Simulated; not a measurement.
Start of a relaxation of (CdSe)10/(MgTe)6 wurtzite (0001) superlattice on CdSe (MgTe held in this type, which need not be the stable form):

```xyz
32
Lattice="4.3828 0.0000 0.0000 -2.1914 3.7956 0.0000 0.0000 0.0000 58.9460" Properties=species:S:1:pos:R:3 pbc="T T T"
Cd     0.0000     2.5304     0.0000
Se     0.0000     2.5304     2.6902
Cd     2.1914     1.2652     3.5774
Se     2.1914     1.2652     6.2677
Cd     0.0000     2.5304     7.1549
Se     0.0000     2.5304     9.8451
Cd     2.1914     1.2652    10.7323
Se     2.1914     1.2652    13.4225
Cd     0.0000     2.5304    14.3097
Se     0.0000     2.5304    17.0000
Cd     2.1914     1.2652    17.8872
Se     2.1914     1.2652    20.5774
Cd     0.0000     2.5304    21.4646
Se     0.0000     2.5304    24.1548
Cd     2.1914     1.2652    25.0421
Se     2.1914     1.2652    27.7323
Cd     0.0000     2.5304    28.6195
Se     0.0000     2.5304    31.3097
Cd     2.1914     1.2652    32.1969
Se     2.1914     1.2652    34.8872
Mg     0.0000     2.5304    35.8096
Te     0.0000     2.5304    38.7138
Mg     2.1914     1.2652    39.6716
Te     2.1914     1.2652    42.5758
Mg     0.0000     2.5304    43.5335
Te     0.0000     2.5304    46.4377
Mg     2.1914     1.2652    47.3955
Te     2.1914     1.2652    50.2997
Mg     0.0000     2.5304    51.2574
Te     0.0000     2.5304    54.1616
Mg     2.1914     1.2652    55.1193
Te     2.1914     1.2652    58.0235
```

Computed with PBE (plane waves to 420 eV, PAW). Spin–orbit coupling is left out. Its k-point mesh 6×6×1, Fermi–Dirac width 0.01 eV.

Held fixed: cell quantities a, b, angles; free forces relaxed under 0.02 eV/Å.

Q: What does it relax into, and how much energy is released?

A: The energy falls by 0.340 eV, and the end has space group P3m1, which the start had and the run cannot lower.

```xyz
32
Lattice="4.3828 0.0000 0.0000 -2.1914 3.7956 0.0000 0.0000 0.0000 59.1135" Properties=species:S:1:pos:R:3 pbc="T T T"
Cd     0.0000     2.5304     0.1450
Se     0.0000     2.5304     2.8134
Cd     2.1914     1.2652     3.7066
Se     2.1914     1.2652     6.3900
Cd     0.0000     2.5304     7.2844
Se     0.0000     2.5304     9.9680
Cd     2.1914     1.2652    10.8616
Se     2.1914     1.2652    13.5455
Cd     0.0000     2.5304    14.4391
Se     0.0000     2.5304    17.1233
Cd     2.1914     1.2652    18.0168
Se     2.1914     1.2652    20.7013
Cd     0.0000     2.5304    21.5947
Se     0.0000     2.5304    24.2793
Cd     2.1914     1.2652    25.1724
Se     2.1914     1.2652    27.8571
Cd     0.0000     2.5304    28.7490
Se     0.0000     2.5304    31.4337
Cd     2.1914     1.2652    32.3346
Se     2.1914     1.2652    35.0172
Mg     0.0000     2.5304    35.7589
Te     0.0000     2.5304    38.5757
Mg     2.1914     1.2652    39.6645
Te     2.1914     1.2652    42.4753
Mg     0.0000     2.5304    43.5645
Te     0.0000     2.5304    46.3752
Mg     2.1914     1.2652    47.4644
Te     2.1914     1.2652    50.2749
Mg     0.0000     2.5304    51.3641
Te     0.0000     2.5304    54.1746
Mg     2.1914     1.2652    55.2625
Te     2.1914     1.2652    58.0739
```
